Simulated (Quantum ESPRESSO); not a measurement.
**Variants of one calculation on Cu3Au (Pm-3m, 4 atoms in the cell)**

```
CELL_PARAMETERS angstrom
      3.65844     0.00000     0.00000
      0.00000     3.65844     0.00000
      0.00000     0.00000     3.65844
ATOMIC_POSITIONS crystal
  Cu 0.00000 0.50000 0.50000
  Cu 0.50000 0.00000 0.50000
  Cu 0.50000 0.50000 0.00000
  Au 0.00000 0.00000 0.00000
```

Base run A: PBE, PSlibrary PAW (PBE) pseudopotentials run with Quantum ESPRESSO 7.5, self-consistent single point.

Its settings: ecutwfc = 50 Ry; ecutrho = 450 Ry; occupations = smearing; smearing = gauss; degauss = 0.0073499 Ry; potentials = {Cu: Cu.pbe-dn-kjpaw_psl.1.0.0.UPF, Au: Au.pbe-n-kjpaw_psl.1.0.0.UPF}; K_POINTS = automatic 12 12 12 0 0 0; conv_thr = 1e-10 Ry; mixing_beta = 0.7.

The starting cell comes from a database of computed structures (which also holds hypothetical and non-ambient phases and stackings), without a prior relaxation at this level. Its lattice was rescaled by a random factor within 2.5 % of one. Spin polarisation is off. In the base run, with a pressure of about 18 GPa the cell is away from its equilibrium volume at this level.

ΔF is the free energy per atom less that of run A. A dash stands where there is no value to compare (another energy zero or no entropy term, no result, no spin, no clean gap, or a mesh too coarse for one). Total energies depend on the potentials, the functional and any Hubbard or dispersion term, so they are compared only between runs that share all of them.

Run A gave: pressure (GPa) 17.56; k-points 84; valence electrons 44.

Runs:
- B: ecutrho: 450 Ry → 200 Ry
- C: ecutwfc: 50 Ry → 100 Ry; ecutrho: 450 Ry → 900 Ry
- D: lattice scaled by 0.97
- E: conv_thr: 1e-10 Ry → 7.3e-07 Ry
- F: K_POINTS: automatic 12 12 12 0 0 0 → automatic 7 7 7 0 0 0
- G: nbnd: default → 22
- H: parallel starting moments (0.25 0.25 0.25 0 μB); nspin: default → 2
- I: ecutwfc: 50 Ry → 95 Ry; ecutrho: 450 Ry → default; pseudopotentials: {Cu: Cu.pbe-dn-kjpaw_psl.1.0.0.UPF, Au: Au.pbe-n-kjpaw_psl.1.0.0.UPF} → {Cu: Cu.upf, Au: Au.upf} (PseudoDojo standard norm-conserving, PBE)
- J: startingwfc: default → random
- K: mixing_ndim: default → 6

Task: What does run F change against A?

Result: The free energy stays essentially unchanged (within 1 meV/atom) and the pressure goes from 17.56 to 17.42 GPa.

Task: What does run G change against A?

Result: The free energy rises by 44.9 meV/atom and the pressure goes from 17.56 to 17.74 GPa. This is an artefact of too few bands: 22 bands just hold the 44 electrons, so all are forced full and the metal's partial occupations are lost. The default here is 26 bands.

Task: What does run D change against A?

Result: The free energy rises by 206 meV/atom and the pressure goes from 17.56 to 44.00 GPa.

| run | ΔF (meV/atom) | pressure (GPa) | k-points | valence electrons |
|---|---|---|---|---|
| A | 0.00 | 17.56 | 84 | 44 |
| B | -0.34 | 17.58 | 84 | 44 |
| C | -14.6 | 18.65 | 84 | 44 |
| D | 205.9 | 44.00 | 84 | 44 |
| E | 0.00 | 17.53 | 84 | 44 |
| F | 0.04 | 17.42 | 20 | 44 |
| G | 44.9 | 17.74 | 84 | 44 |
| H | 0.20 | 17.56 | 84 | 44 |
| I | – | 17.91 | 84 | 76 |
| J | 0.00 | 17.55 | 84 | 44 |
| K | 0.00 | 17.56 | 84 | 44 |
